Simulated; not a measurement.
BeS, element substitutions

Consider BeS in the zinc blende structure (space group F-43m, No. 216; a = 4.8686 Å).

Each row replaces one element on all its sites; cell and atoms are relaxed.

Level of theory: r2SCAN (plane waves to 500 eV, PAW, scalar-relativistic without spin-orbit coupling).

Candidates:
(a) S → Pt
(b) Be → C
(c) S → Cl

Base values:

| Quantity | Value |
|---|---|
| Shortest interatomic distance | 2.108 Å |

Order them by shortest interatomic distance, lowest first.

(b) Be → C (2.078 Å), (a) S → Pt (2.166 Å), (c) S → Cl (2.299 Å)

Other magnetic orders, which the real material may have, were not ruled out. Stability against distortions was not tested. As relaxed here, BePt, CS and BeCl are hypothetical phases. Spin-polarised in the final run: BeCl; the other runs are not.

The program is an electronic-structure code.
